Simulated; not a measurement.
Ta(As,P): Ta8AsP7

A 32-atom cell of Ta(As,P) started in the NbAs type structure, site fractions As 0.125, P 0.875, short-range order 0.00 among the nearest mixed sites of the first mixed sublattice (0 is random, a negative value favours unlike neighbours), space group P1 at the end.

The mixing enthalpy is taken against the end members in the NbAs type type (which need not be the stable form of every end member), relaxed in the same cell and mesh.

The numbers are results of PBE (plane waves to 420 eV, PAW), not measurements. No spin–orbit coupling; the runs are not spin-polarised. Its k-point mesh 4×4×4, Fermi–Dirac width 0.05 eV.

```
Property                                                                                                Value
----------------------------------------------------------  -------------------------------------------------
volume per atom                                                                                      16.09 Å³
P–Ta bonds (within 1.22 times the sum of covalent radii)         2.545 Å on average, from 2.504 to 2.566 (84)
As–Ta bonds (within 1.22 times the sum of covalent radii)        2.592 Å on average, from 2.573 to 2.603 (12)
mixing enthalpy per site of the mixed sublattice                                                       10 meV
departure of the mean lattice parameter from Vegard's line  under 0.15 %, inside the noise of the relaxations
```

```yaml
crystal:
  lattice:
    - [-5.02923, -1.67699, -5.72826]
    - [1.67523, 5.02725, -5.72616]
    - [5.02735, -5.02899, -5.72719]
  atoms:
    - { symbol: Ta, position: [0.49962, 0.00005, 0.49989] }
    - { symbol: Ta, position: [0.25878, 0.74501, 0.99900] }
    - { symbol: Ta, position: [0.37473, 0.37597, 0.24974] }
    - { symbol: Ta, position: [0.87085, 0.87430, 0.25807] }
    - { symbol: Ta, position: [0.99998, 0.50021, 0.49976] }
    - { symbol: Ta, position: [0.12524, 0.12657, 0.74458] }
    - { symbol: Ta, position: [0.62524, 0.62469, 0.75090] }
    - { symbol: Ta, position: [0.74569, 0.25308, 0.99857] }
    - { symbol: Ta, position: [0.49957, 0.24974, 0.74980] }
    - { symbol: Ta, position: [0.25331, 0.99924, 0.25284] }
    - { symbol: Ta, position: [0.37541, 0.62452, 0.49988] }
    - { symbol: Ta, position: [0.87491, 0.12518, 0.49962] }
    - { symbol: Ta, position: [0.00178, 0.75079, 0.74552] }
    - { symbol: Ta, position: [0.12928, 0.37549, 0.99776] }
    - { symbol: Ta, position: [0.61938, 0.87890, 0.99959] }
    - { symbol: Ta, position: [0.74712, 0.49659, 0.25459] }
    - { symbol: P, position: [0.18738, 0.68821, 0.29162] }
    - { symbol: P, position: [0.93822, 0.43741, 0.79131] }
    - { symbol: As, position: [0.06177, 0.06049, 0.04135] }
    - { symbol: P, position: [0.56490, 0.56244, 0.04248] }
    - { symbol: P, position: [0.68594, 0.18666, 0.29131] }
    - { symbol: P, position: [0.81032, 0.81202, 0.54392] }
    - { symbol: P, position: [0.31289, 0.31261, 0.54024] }
    - { symbol: P, position: [0.43600, 0.93749, 0.79029] }
    - { symbol: P, position: [0.68710, 0.43634, 0.54342] }
    - { symbol: P, position: [0.43676, 0.18839, 0.04161] }
    - { symbol: P, position: [0.56262, 0.81086, 0.29213] }
    - { symbol: P, position: [0.06226, 0.31256, 0.29055] }
    - { symbol: P, position: [0.18751, 0.93715, 0.54044] }
    - { symbol: P, position: [0.31316, 0.56244, 0.79020] }
    - { symbol: P, position: [0.81168, 0.06203, 0.79103] }
    - { symbol: As, position: [0.93659, 0.68854, 0.04198] }
```
